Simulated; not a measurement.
BeSe (F-43m), r2SCAN with spin-orbit coupling, rigid bands run with an electronic-structure code: N_c = 1.89e19 cm⁻³ at 300 K and an electron conductivity mass of 0.355 mₑ.

For 1e17 electrons per cm³ at 300 K, place the Fermi level, estimate the Seebeck coefficient of a parabolic band with constant τ, and give mobility and conductivity for τ = 5 fs.

The level lies k_BT ln(N_c/n) = 0.136 eV below the conduction-band minimum. S ≈ −(k_B/e)[ln(N_c/n) + 5/2] = -667 μV/K, against -666 μV/K from the full bands (mean over directions). μ = eτ/m = 24.8 cm²/(V·s) and σ = neμ = 0.397 S/cm. τ is assumed, not computed.

Band transport and this doping are assumed; polarons and phonon drag are left out.
